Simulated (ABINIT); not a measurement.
A self-consistent single point of Cs2SnI6 (Fm-3m, 9 atoms in the cell) with ABINIT.

Method: PBE, norm-conserving pseudopotentials (PseudoDojo nc-sr-05 PBE standard) (plane waves; ABINIT).

```
CELL_PARAMETERS angstrom
      0.00000     6.03110     6.03110
      6.03110     0.00000     6.03110
      6.03110     6.03110     0.00000
ATOMIC_POSITIONS crystal
  Cs 0.25000 0.25000 0.25000
  Cs 0.75000 0.75000 0.75000
  Sn 0.00000 0.00000 0.00000
  I  0.24495 0.75505 0.75505
  I  0.75505 0.24495 0.24495
  I  0.75505 0.24495 0.75505
  I  0.24495 0.75505 0.24495
  I  0.75505 0.75505 0.24495
  I  0.24495 0.24495 0.75505
```

Reference input (self-consistent single point, DFT, PBE, plane waves, norm-conserving pseudopotentials (PseudoDojo nc-sr-05 PBE standard)): pseudos = [Cs.upf, Sn.upf, I.upf]; ecut = 72 Ry; ixc = 11; occopt = 7; tsmear = 0.02 eV; ngkpt = 4 4 4; nshiftk = 1; shiftk = 0 0 0; potentials = PseudoDojo nc-sr-05 PBE standard; nband = 47; kptopt = 1; nstep = 100. This run's input differs from it in these lines:

```diff
@@ -26,3 +26,3 @@
 occopt 7
-tsmear 0.02 eV
+tsmear 0.1 eV
 nband 47
```

Log, with long lists cut:

```
--- !BeginCycle
solver: {iscf: 7, nstep: 100, nline: 4, wfoptalg: 0, }
tolerances: {tolvrs: 1.00E-12, }
...

     iter   Etot(hartree)      deltaE(h)  residm     vres2
 ETOT  1  -200.72417350569    -2.007E+02 5.007E-01 1.449E+03
 ETOT  2  -203.44494189567    -2.721E+00 1.266E-02 6.771E+02
 ETOT  3  -203.51306623971    -6.812E-02 3.007E-03 1.458E+02
 ETOT  4  -203.52377079364    -1.070E-02 3.486E-03 1.245E+01
 ETOT  5  -203.52420498962    -4.342E-04 1.274E-03 1.148E+00
   [... 12 lines left out ...]
 ETOT 18  -203.52424437568     3.146E-11 7.397E-05 9.121E-12
 ETOT 19  -203.52424437571    -3.575E-11 6.087E-05 1.421E-11
 ETOT 20  -203.52424437566     4.925E-11 5.708E-05 2.542E-12
 ETOT 21  -203.52424437567    -8.441E-12 5.445E-05 1.831E-13
 At SCF step   21       vres2   =  1.83E-13 < tolvrs=  1.00E-12 =>converged.

 Cartesian components of stress tensor (hartree/bohr^3)
  sigma(1 1)=  1.69180165E-05  sigma(3 2)=  0.00000000E+00
  sigma(2 2)=  1.69180165E-05  sigma(3 1)=  0.00000000E+00
  sigma(3 3)=  1.69180165E-05  sigma(2 1)=  0.00000000E+00

 ----iterations are completed or convergence reached----

 reduced coordinates (array xred) for    9 atoms
       0.250000000000      0.250000000000      0.250000000000
       0.750000000000      0.750000000000      0.750000000000
       0.000000000000      0.000000000000      0.000000000000
       0.244949998884      0.755050001116      0.755050001116
       0.755050001116      0.244949998884      0.244949998884
       0.755050001116      0.244949998884      0.755050001116
   [... lines left out ...]
 Fermi (or HOMO) energy (hartree) =   0.02053   Average Vxc (hartree)=  -0.27689
   [... lines left out ...]
total_energy        : -2.03524244375672E+02
total_energy_eV     : -5.53817633852285E+03
band_energy         : -1.97654186383212E+01
...

-Cartesian components of stress tensor (GPa)         [Pressure= -4.9775E-01 GPa]
- sigma(1 1)=  4.97745145E-01  sigma(3 2)=  0.00000000E+00
- sigma(2 2)=  4.97745145E-01  sigma(3 1)=  0.00000000E+00
- sigma(3 3)=  4.97745145E-01  sigma(2 1)=  0.00000000E+00

 Calculation completed.
```

The run converged in 21 iterations. Against the reference run the free energy hardly moves (within 1 meV/atom), the pressure hardly changes (-0.51 to -0.50 GPa) and the largest force goes from 0.248 to 0.231 eV/Å.

The starting cell comes from a database of computed structures (which also holds hypothetical and non-ambient phases and stackings), without a prior relaxation at this level. Its lattice was rescaled by a random factor within 2.5 % of one. The run gives no clean gap (levels at the Fermi energy touch, overlap or are partly filled at this smearing), which alone does not show that the compound is a metal.

Cost on one core of a shared machine: roughly 20 min.
